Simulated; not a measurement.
# Ba2TiO4 (P4/mmm, No. 123; start mp-36194; another space group than a measured phase of this formula): properties by level of theory

```tsv
level (code)	lattice parameter a (Å)	c axis length (Å, rough)	cohesive energy (eV/atom)	band gap (eV)
LDA	3.879	10.5	6.97	1.97
PBEsol	3.917	11.2	6.36	1.97
r²SCAN	3.945	11.4	6.03	2.41
```

Computed values are for a static lattice. Levels without +SOC have no spin–orbit coupling; where heavier elements are present it shifts gaps, mostly down, and can invert bands.  LDA, PBEsol, r²SCAN: the relaxation could not lower the start's symmetry, so the cell can be a saddle point above a distorted one. Each level is taken at its own relaxed cell. Cutoffs differ between the levels. The program's density-functional and Hartree–Fock values are scalar-relativistic unless marked +SOC, with PAW data made under PBE.

Caveats: the cell is a stack of perovskite-like slabs with wide gaps between them, which barely hold together at these levels (no dispersion correction), so the c axis is very soft and its length only rough; the relaxation could not lower the start's symmetry, so the cell can be a saddle point above a distorted one (LDA, PBEsol, r²SCAN). The program's density-functional and Hartree–Fock values are scalar-relativistic unless marked +SOC, with PAW data made under PBE.

Static lattice: no zero-point or thermal effects.

A start named mp-… is a Materials Project structure, which can be a computed phase never made.

The program is a code for electronic structure.
